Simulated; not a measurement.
All numbers come from an electronic-structure code, r2SCAN, PAW, cutoff 500 eV, spin-orbit coupling left out.

One of the cells below gave these results:

The pressure is -0.83 GPa. The band gap comes out as 1.00 eV, the gap character is direct at Γ and the electron mass (principal values) is 0.091 mₑ (at Γ). The hole mass (degenerate bands, along [100]) comes out as 0.096, 0.72, 0.72 mₑ (at Γ).

Cell A:

```yaml
crystal:
  lattice:
    - [0.00000, 3.08381, 3.08381]
    - [3.08381, 0.00000, 3.08381]
    - [3.08381, 3.08381, 0.00000]
  atoms:
    - { symbol: Se, position: [0.75000, 0.75000, 0.75000] }
    - { symbol: Cd, position: [0.00000, 0.00000, 0.00000] }
```

Cell B:

```yaml
crystal:
  lattice:
    - [0.00000, 3.04854, 3.04854]
    - [3.04854, 0.00000, 3.04854]
    - [3.04854, 3.04854, 0.00000]
  atoms:
    - { symbol: Se, position: [0.75000, 0.75000, 0.75000] }
    - { symbol: Cd, position: [0.00000, 0.00000, 0.00000] }
```

Cell C:

```yaml
crystal:
  lattice:
    - [0.00000, 0.00000, -4.18822]
    - [-2.25127, 3.18378, -2.09411]
    - [2.25127, 3.18378, -2.09411]
  atoms:
    - { symbol: Cd, position: [0.99350, 0.00650, 0.00650] }
    - { symbol: Se, position: [0.75650, 0.74350, 0.74350] }
```

Which cell is it?

Cell A, which is CdSe after the change isotropic strain +0.56 %. The others: cell B has pressure 0.96 GPa and band gap 1.08 eV; cell C has pressure -1.98 GPa and band gap 0.71 eV.

A biaxial case was relaxed in a doubled cell and then solved in the primitive one. Masses are band curvatures over ±0.01 Å⁻¹ around the edge. One number stands for values within 4 % of each other. Stability against distortions to lower symmetry was not tested. Labels are those of the standard path for the cell's own space group.
